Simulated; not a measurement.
```xyz
16
Lattice="-3.1301 0.0021 -5.1440 3.1301 0.0020 -5.1440 3.1302 -5.4219 0.0021" Properties=species:S:1:pos:R:3 pbc="T T T"
Si     0.0000    -1.8183    -7.6976
Si     0.0000    -1.8203    -2.5537
Si     1.5652    -4.5017    -7.7044
Si     1.5652    -4.5037    -2.5605
Ge    -1.5651    -0.9025    -5.1276
Ge     1.5651    -0.9026    -5.1276
Si     0.0001    -3.6103    -5.1380
Si     3.1302    -3.6104    -5.1380
C      0.0000    -1.8608    -5.8046
C      3.1301    -1.8609    -5.8046
C      1.5651    -4.4590    -5.7922
C      4.6953    -4.4591    -5.7922
C      1.5651    -0.9009    -3.1304
C      1.5651    -0.8989    -8.2744
C      3.1303    -3.6166    -3.2174
C      3.1303    -3.6146    -8.3613
```

Methods: PBE (plane waves to 420 eV, PAW); PBE with spin-orbit coupling (plane waves to 420 eV, PAW); HSE06 (plane waves to 420 eV, PAW). Geometries and values that name no level are of the first. Values not marked SOC have no spin–orbit coupling; PBE gaps are too small against experiment. Its k-point mesh 5×5×4, Fermi–Dirac width 0.01 eV. HSE06 ran on meshes of its own (3×3×3); its edges and gaps are taken over the mesh and over extra points off it, mostly where PBE has its edges.

**Question.** Give the composition and order of this alloy cell, and its volume, bond lengths and gap.

**Answer.** A 16-atom cell of (Si,Ge)C started in the wurtzite structure, site fractions Si 0.750, Ge 0.250, short-range order -0.11 in the first shell of the mixed sites (0 is random, a negative value favours unlike neighbours), space group Pm at the end.
- volume per atom = 10.91 Å³
- C–Si bonds = 1.904 Å on average, from 1.872 to 1.921 (24)
- C–Ge bonds = 1.973 Å on average, from 1.956 to 1.997 (8)
- PBE gap over the mesh and listed points off it = 2.33 eV
- HSE06 gap (3×3×3 mesh) = 3.17 eV
- PBE+SOC gap over the mesh and listed points off it = 2.33 eV
